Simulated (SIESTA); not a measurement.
# A self-consistent single point of AlN (R3m, 2 atoms in the cell) with SIESTA

Method: GGA PBEsol, numerical atomic orbitals DZP, PseudoDojo PBEsol standard norm-conserving potentials (rewritten from UPF to PSML) in SIESTA 5.4.2.

This input was run:

```
# files in the folder: Al.psml N.psml (PseudoDojo PBEsol standard)
SystemName  AlN
SystemLabel siesta

NumberOfAtoms                2
NumberOfSpecies              2
%block ChemicalSpeciesLabel
  1 13 Al
  2 7 N
%endblock ChemicalSpeciesLabel
LatticeConstant              1.0 Bohr
%block LatticeVectors
     0.000000000    4.159192714    4.159192714
     4.159192714    0.000000000    4.159192714
     4.159192714    4.159192714    0.000000000
%endblock LatticeVectors
AtomicCoordinatesFormat      ScaledCartesian
%block AtomicCoordinatesAndAtomicSpecies
     0.054551972    0.054551972    0.054551972  1
     2.079596357    2.079596357    2.079596357  2
%endblock AtomicCoordinatesAndAtomicSpecies

XC.functional                GGA
XC.authors                   PBEsol
PAO.BasisSize                DZP
PAO.EnergyShift              0.01 Ry
MeshCutoff                   300 Ry
%block kgrid.MonkhorstPack
    7   0   0  0.0
    0   7   0  0.0
    0   0   7  0.0
%endblock kgrid.MonkhorstPack
OccupationFunction           FD
ElectronicTemperature        50.0 meV

MaxSCFIterations             150
SCF.Mixer.Method             Broyden
SCF.Mixer.Weight             0.2
SCF.Mixer.History            6
SCF.DM.Tolerance             1.0E-05
Diag.ParallelOverK           true
WriteForces                  true
Charge.Mulliken              end
```

Output, abridged:

```
reinit: Reading from file input.fdf

reinit: System Name: AlN
reinit: System Label: siesta

coor:   Atomic-coordinates input format  =     Cartesian coordinates
coor:                                          (in units of alat)

siesta: Atomic coordinates (Bohr) and species
siesta:      0.05455   0.05455   0.05455  1        1
siesta:      2.07960   2.07960   2.07960  2        2

siesta: System type = bulk

initatomlists: Number of atoms, orbitals, and projectors:      2    26    26

siesta: ******************** Simulation parameters ****************************
redata: Spin configuration                          = none
redata: Time-Reversal Symmetry                      = T
redata: Number of Atomic Species                    =        2
redata: Mesh Cutoff                                 =   300.0000 Ry
redata: Net charge of the system                    =     0.0000 |e|
redata: Min. number of SCF Iter                     =        0
redata: Max. number of SCF Iter                     =      150
redata: SCF convergence failure will abort job
redata: SCF mix quantity                            = Hamiltonian
redata: Mix DM or H after convergence               =   F
redata: Recompute H after scf cycle                 =   F
redata: Mix DM in first SCF step                    =   T
redata: No kicks to SCF
redata: DM Mixing Weight for Kicks                  =     0.5000
redata: Require Harris convergence for SCF          =   F
redata: Harris energy tolerance for SCF             =     0.000100 eV
redata: Require DM convergence for SCF              =   T
redata: DM tolerance for SCF                        =     0.000010
redata: Require EDM convergence for SCF             =   F
redata: EDM tolerance for SCF                       =     0.001000 eV
redata: Require H convergence for SCF               =   T
redata: Hamiltonian tolerance for SCF               =     0.001000 eV
   [... lines left out ...]
diag: Parallel distribution                         =     1 x     1
diag: Used triangular part                          = Lower
diag: Absolute tolerance                            =  0.100E-15
diag: Orthogonalization factor                      =  0.100E-05
diag: Memory factor                                 =  1.0000

superc: Internal auxiliary supercell:     7 x     7 x     7  =     343
superc: Number of atoms, orbitals, and projectors:    686   8918   8918

                        Single-point calculation

superc: Internal auxiliary supercell:     7 x     7 x     7  =     343
superc: Number of atoms, orbitals, and projectors:    686   8918   8918

outcell: Unit cell vectors (Ang):
        0.000000    2.200950    2.200950
        2.200950    0.000000    2.200950
        2.200950    2.200950    0.000000

outcell: Cell vector modules (Ang)   :    3.112613    3.112613    3.112613
outcell: Cell angles (23,13,12) (deg):     60.0000     60.0000     60.0000
outcell: Cell volume (Ang**3)        :     21.3236
new_DM -- step:     1
Initializing Density Matrix...

Attempting to read DM from file... Failed...
DM filled with atomic data:

InitMesh: MESH = 30 x 30 x 30 = 27000
InitMesh: Mesh cutoff (required, used) =   300.000   385.111 Ry

stepf: Fermi-Dirac step function
        iscf     Eharris(eV)        E_KS(eV)     FreeEng(eV)     dDmax    Ef(eV) dHmax(eV)
   scf:    1     -338.994580     -345.036066     -345.036066  1.611040 -6.404199  7.299431
   scf:    2     -347.553834     -346.459024     -346.459024  0.050827 -5.733137  3.413819
   scf:    3     -346.983737     -346.851072     -346.851072  0.046824 -5.171291  0.068591
   scf:    4     -346.851908     -346.851514     -346.851514  0.004445 -5.168108  0.057656
   scf:    5     -346.852170     -346.851857     -346.851857  0.010865 -5.146948  0.004331
   scf:    6     -346.851864     -346.851861     -346.851861  0.000546 -5.146011  0.002675
   scf:    7     -346.851864     -346.851863     -346.851863  0.000272 -5.145770  0.001164
   scf:    8     -346.851863     -346.851863     -346.851863  0.000134 -5.145654  0.000364
   scf:    9     -346.851863     -346.851863     -346.851863  0.000049 -5.145632  0.000201
   scf:   10     -346.851863     -346.851863     -346.851863  0.000020 -5.145639  0.000161
   scf:   11     -346.851863     -346.851863     -346.851863  0.000011 -5.145648  0.000131
   scf:   12     -346.851863     -346.851863     -346.851863  0.000006 -5.145660  0.000106
SCF Convergence by DM+H criterion
max |DM_out - DM_in|         :     0.0000058268
max |H_out - H_in|      (eV) :     0.0001059790
SCF cycle converged after 12 iterations

Using DM_out to compute the final energy and forces

siesta: E_KS(eV) =             -346.8519

siesta: E_KS - E_eggbox =      -346.8519

siesta: Atomic forces (eV/Ang):
     1   -0.459675   -0.459675   -0.459675
     2    0.459750    0.459750    0.459750
   Tot    0.000075    0.000075    0.000075
   Max    0.459750
   Res    0.459713    sqrt( Sum f_i^2 / 3N )
   Max    0.459750    constrained

Stress tensor Voigt[x,y,z,yz,xz,xy] (kbar):        9.66        9.66        9.66      -22.65      -22.65      -22.65
(Free)E + p*V (eV/cell)     -346.9804
Target enthalpy (eV/cell)     -346.8519

siesta: Program's energy decomposition (eV):
siesta: Ebs     =      -100.990915
siesta: Eions   =       662.108213
siesta: Ena     =       226.358081
siesta: Ekin    =       219.894469
siesta: Enl     =       -16.311254
siesta: Eso     =         0.000000
siesta: Edftu   =         0.000000
siesta: DEna    =        -1.498084
siesta: DUscf   =         0.787958
siesta: DUext   =         0.000000
siesta: Ex      =      -102.940092
siesta: Ec      =       -11.034726
siesta: Exc     =      -113.974819
siesta: Eharris =      -346.851863
siesta: Etot    =      -346.851863
siesta: FreeEng =      -346.851863

siesta: Atomic forces (eV/Ang):
siesta:      1   -0.459675   -0.459675   -0.459675
siesta:      2    0.459750    0.459750    0.459750
siesta: ----------------------------------------
siesta:    Tot    0.000075    0.000075    0.000075

siesta: Stress tensor (static) (eV/Ang**3):
siesta:     0.006030   -0.014135   -0.014135
siesta:    -0.014135    0.006030   -0.014135
siesta:    -0.014135   -0.014135    0.006030

siesta: Cell volume =         21.323600 Ang**3

siesta: Pressure (static):
siesta:                Solid            Molecule  Units
siesta:          -0.00006568         -0.00031730  Ry/Bohr**3
siesta:          -0.00603021         -0.02913286  eV/Ang**3
siesta:          -9.66146648        -46.67598400  kBar

mulliken: Atomic and Orbital Populations:

Species: Al
Atom  Qatom  Qorb
               3s      3s      3py     3pz     3px     3py     3pz     3px
               3Pdxy   3Pdyz   3Pdz2   3Pdxz   3Pdx2-y2
   1  2.918   0.566   0.215  -0.057  -0.057  -0.057   0.457   0.457   0.457
              0.191   0.191   0.183   0.191   0.183

Species: N
Atom  Qatom  Qorb
               2s      2s      2py     2pz     2px     2py     2pz     2px
               3Pdxy   3Pdyz   3Pdz2   3Pdxz   3Pdx2-y2
   2  5.082   1.293   0.156   0.813   0.813   0.813   0.392   0.392   0.392
              0.003   0.003   0.003   0.003   0.003

mulliken: Qtot =        8.000

Mulliken Atomic Populations:
Atom #   charge [q] valence [e]  Species
     1     0.081753    2.918247  Al
     2    -0.081753    5.081753  N
 Total    -0.000000
```

The run converged in 12 iterations.

The starting cell has typed, rounded lattice constants, without a prior relaxation at this level. Its lattice was rescaled by up to half a per cent. One atom was moved a little off its site on purpose. Values carry the incompleteness of an atom-centred basis.

Cost on one core of a shared machine: roughly 30 s.
